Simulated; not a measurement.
Base system: Mg2Si (space group Fm-3m, No. 225; a = 6.3379 Å).

Levels (PAW): r2SCAN (500 eV, without spin-orbit coupling); HSE06+SOC (420 eV, noncollinear with spin-orbit coupling).

The geometry is relaxed with r2SCAN.

| Property | Value |
|---|---|
| r2SCAN lowest conduction level above the VBM at special points | X 0.45 eV; U 1.01 eV; K 1.01 eV; Γ 2.50 eV |
| r2SCAN valence-band top at Γ | 0.00, 0.00, 0.00 eV |

With HSE06+SOC at the same geometry, the lowest conduction level above the VBM at special points changes from X 0.45 eV; U 1.01 eV; K 1.01 eV; Γ 2.50 eV to X 0.55 eV; U 1.13 eV; K 1.13 eV; Γ 2.53 eV; the valence-band top at Γ (three highest Kramers pairs, from the VBM) goes from 0.00, 0.00, 0.00 eV to 0.00, 0.00, -0.04 eV. The threefold valence maximum splits by Δso ≈ 36 meV.

Single points use the geometry relaxed with r2SCAN. HSE06 gaps are upper bounds (no full band path). The spin-orbit shifts are approximate. The levels and masses belong to the bands next to the band gap. Stability against distortions was not tested.
